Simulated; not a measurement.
Start from Ni in the fcc (Cu type) structure (space group Fm-3m, No. 225; a = 3.521 Å; ferromagnetic; relaxed with 0.1 eV smearing). Axes: x, y, z lie along the cube axes.

All numbers come from PBE (plane waves to 420 eV, PAW, no spin-orbit coupling).

Strains are applied to the cell and any free atomic positions relax; under biaxial strain the out-of-plane vector relaxes too.

One change was made to it. Results:

The magnetic state stays ferromagnetic; the energy increases by 1.5 meV/atom.

### Question
Which of these changes matches the shifts?
A. tensor shear ε_xz = −0.16 %
B. tensor shear ε_xy = −0.93 %
C. biaxial strain +2.61 %, plane normal [001], relaxed out of plane
D. biaxial strain +2.50 %, plane normal [001], relaxed out of plane

### Answer
B, tensor shear ε_xy = −0.93 %. For comparison, the energy relative to the base in the other runs: biaxial strain +2.61 %, plane normal [001], relaxed out of plane gives +10 meV/atom; biaxial strain +2.50 %, plane normal [001], relaxed out of plane gives +9.4 meV/atom; tensor shear ε_xz = −0.16 % gives 0.0 meV/atom.

The magnetic state is the one reached from the starting moments; the real material's order can differ, and small cells can't hold many antiferromagnetic ones. Stability against distortions was not tested.

The program is an electronic-structure code.
